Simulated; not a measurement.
Consider BaS in the rock salt structure (space group Fm-3m, No. 225; a = 6.429 Å). Axes: x, y, z lie along the cube axes.

Computed with PBE (plane waves to 420 eV, PAW, no SOC).

For the base:

```
Property                            Result
---------------------  -------------------
Valence-band top at Γ  0.00, 0.00, 0.00 eV
```

The change: biaxial strain +2.50 %, plane normal [001], relaxed out of plane (Cartesian); in-plane vectors clamped, the third vector and the atoms free.

Task: Predict the new valence-band top at Γ.

Result: The valence-band top at Γ (three highest levels, from the VBM) changes from 0.00, 0.00, 0.00 eV to 0.00, -0.09, -0.09 eV.

Task: What happens to the ratio −ε⊥/ε∥?

Result: The ratio −ε⊥/ε∥ comes out as 0.38.

The levels and masses belong to the bands next to the band gap. No phonon test of stability was made.

The program is a code for electronic structure.
